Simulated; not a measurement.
Checking a run of the unnamed code on a (111) slab of AgCl (cut from a parent of space group no. 225; 16 atoms in the cell). The aim is a self-consistent single point with DFT, PBE, plane waves, PAW files.

Cell that was meant: a = 7.7246 Å, b = 7.7246 Å, c = 20.8024 Å, α = 90.00°, β = 90.00°, γ = 60.00°.

Part of the input:

Unnamed-code input:
```yaml
  pseudopotentials: { paw: { folder: ./paw }, kind: paw }
scf:
  occupations: { method: cold, width: 0.1 }
  convergence: { dr2_threshold: 1.0e+00 eV }
output:
  forces: true
  eigenvalues: true
```

Log, with long lists cut:

```
   [... lines left out ...]
Bands: 125, of which v1, the nominal top of the filled ones, is band 104 counted from 1 (103 counted from 0)
Symmetry: 24 space group operations
Space group: P3m1 (ITA 156), of the structure as read, at distance tolerance 1.0e-4 Å
k-points: 3 of 9 (time reversal used)
Initial density: superposition of atomic densities (neutral atoms: chi_scale 0, normalization atom)
Initial wavefunctions: pseudopotential atomic-orbital guess
Eigensolver: davidson
Functional: x = pbe(κ = 0.804, μ = 0.2195149727645171), c = pbe(β = 0.06672455060314922)
SCF iter   1: F=—  HF=-69367.504357 eV  |F-HF|=—  |Δ(HF+E_count)|=         —  Δρ=1.78e-2  dr2=2.55e1  ethr=3.10e-3  ⟨swp⟩=7.0  Hψ=1579  notcnv=0  defer=8
all-band conjugate gradients solve this SCF's bands
preconditioner: auto → Resta (q_TF=auto, 2.075 Å⁻¹)
   [... lines left out ...]
WARN: F and its Harris–Foulkes estimate disagree by 5.77e-1 eV at the final density (on a DFT+U run the figure also counts the on-site term, by absolute value) …
solved again in the potential of the output density, not every published eigenvalue holds within its bar: 375 eigenvalues moved, the lowest at band 0 …
SCF 1 converged in 4 iterations: F = -69361.546245 eV  dr2 = 6.34e-1
the forces of this run sum to 2.126e-1 eV/Å along one axis, over √16 times 1.000e-2 eV/Å (the walk's relax.f_tol, or that key's default on a run that moves no …
Stability not checked (fill_not_monotonic)
Free energy (F): -69361.546245 eV
Internal energy: -69361.549854 eV  (E = F + TS)
E sigma→0 (E₀):  -69361.547448 eV
Entropy (-TS):   0.003609 eV (0.226 meV/atom)
Fermi energy:    -1.245613 eV
   [... lines left out ...]
  atom  16  Cl     0.00000000     0.00000000     0.78961293
--- Stress (GPa, compression-positive) ---
       -0.023895       0.000000       0.000000
        0.000000      -0.023895      -0.000000
       -0.000000      -0.000000      -0.779155
  P = ⅓ Tr σ = -0.2756 GPa (-2.756 kbar)
  The stress holds the Pulay correction. Without it, at fixed plane waves, as pw.x and ABINIT print it: P = -0.2913 GPa
```

Q: Can these results be used? Check the input.

A: The run is not sound. The fault is a convergence threshold that is too loose. A loop that stops early leaves an energy error of second order in the density error, but errors of first order in forces and stress. To fix it, tighten the threshold. The run converged in 4 iterations without an error; against the sound input the free energy goes up by 28.7 meV/atom and the largest force goes from 1.374 to 1.254 eV/Å.

An input that runs soundly differs in these lines (not the only fix; some lines may just follow from the change or write a value another way):
```diff
-  convergence: { dr2_threshold: 1.0e+00 eV }
```

With that input, the run converged in 16 iterations: free energy E − TS (on the zero of these files) -69362.0060 eV; Fermi level (on the code's own zero) -1.26 eV; pressure averaged over the cell with its vacuum -0.41 GPa; largest force (vector length) 1.374 eV/Å (DFT, PBE, plane waves, PAW files).

On the sound input: the starting cell comes from a database of computed structures (which also holds hypothetical and non-ambient phases and stackings), without a prior relaxation at this level. The slab is cut from that crystal, and its faces are unrelaxed. Its lattice was rescaled in the plane by a random factor within 2.5 % of one. Spin polarisation is off, though cut faces can carry moments; the slab shows no gap. The two faces of this cut differ, and no dipole correction was used. Forces in this geometry exceed 1 eV/Å.
